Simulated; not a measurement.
1T (CdI2-type) MgBr2 was calculated with LDA (PAW).

Settings: plane-wave cutoff 500 eV, 12×12×6 k mesh (along the axes of the cell as run), gaussian smearing 0.02 eV, scalar-relativistic PAW data made under PBE.

Computed at the level's own relaxed cell.

Give the computed volume per atom, lattice constant a, c axis length and band gap.


- volume per atom: 24.99 Å³/atom
- lattice constant a: 3.764 Å
- c axis length: 6.110 Å
- band gap: 4.15 eV (on the SCF k mesh)

Spin–orbit coupling is not included.

The computed numbers hold no vibrational or temperature effects.
